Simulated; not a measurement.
Start of a relaxation of Zr-slab on MoS2 (a run towards one local minimum of the spacing) (MoS2 trigonal-prismatic (1H); facing atoms over hollows or bridges; layers strained to one cell):

```xyz
7
Lattice="3.1540 0.0000 0.0000 -1.5770 2.7314 0.0000 0.0000 0.0000 31.7000" Properties=species:S:1:pos:R:3 pbc="T T T"
S      1.5770     0.9105     9.0000
Mo     0.0000     1.8209    10.5600
S      1.5770     0.9105    12.1200
Zr     0.0000     1.8209    15.0200
Zr     1.5770     0.9105    17.5800
Zr     0.0000     1.8209    20.1400
Zr     1.5770     0.9105    22.7000
```

All values below come from PBE+D3(BJ) (plane waves to 420 eV, PAW). Spin–orbit coupling is left out; the runs are not spin-polarised. Its k-point mesh 15×15×1, Fermi–Dirac width 0.05 eV. A dipole correction is on.

Held fixed: the whole cell; x and y of atoms 6, 7 are held; free forces relaxed under 0.012 eV/Å.

What does it relax into, and how much energy is released?

The energy falls by 0.977 eV, and the end has space group P3m1, which the start had and the run cannot lower; the largest move of an atom within the cell is 0.652 Å (S3).

```xyz
7
Lattice="3.1540 0.0000 0.0000 -1.5770 2.7314 0.0000 0.0000 0.0000 31.7000" Properties=species:S:1:pos:R:3 pbc="T T T"
S      1.5770     0.9105     9.5395
Mo     0.0000     1.8210    11.0875
S      1.5770     0.9105    12.7723
Zr     0.0000     1.8210    14.5656
Zr     1.5770     0.9105    17.1444
Zr     0.0000     1.8210    19.7770
Zr     1.5770     0.9105    22.2336
```
